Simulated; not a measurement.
The reference is BN in the h-BN type structure (space group P6_3/mmc, No. 194; a = 2.500 Å, c = 6.412 Å; layered, stacked along the Cartesian z axis).

Modification: cell and atoms relaxed at a pressure of 18 GPa.

Levels (PAW): PBEsol-D3(BJ) (420 eV, no SOC); r2SCAN (500 eV, without spin-orbit coupling).

The geometry is relaxed with PBEsol-D3(BJ).

| Item | Value |
|---|---|
| PBEsol-D3(BJ) band gap | 3.80 eV |
| PBEsol-D3(BJ) gap character | indirect, K–Γ (26 % along) → L–M (57 % along) |
| PBEsol-D3(BJ) smallest direct gap | 4.26 eV |

Task: How does going to r2SCAN change the band gap, gap character and smallest direct gap?

Result: The band gap goes up by 0.75 eV (3.80 eV → 4.54 eV); the gap character remains indirect, K–Γ (26 % along) → L–M (57 % along); the smallest direct gap increases by 0.73 eV (4.26 eV → 4.99 eV).

Single points use the geometry relaxed with PBEsol-D3(BJ). Their cutoffs differ, which shifts pressures a little. From pressure 18 GPa on, the axis ratios lie over 15 % from the base's, so the cell there is far from its starting form. Load acts through the strain it causes; cell and atoms are relaxed under it. No symmetry-breaking start was tried, so stability is untested. No other phases were tried; the real material may already have changed phase under such loads. No dispersion term is included in some or all runs, though the crystal is layered or molecular.
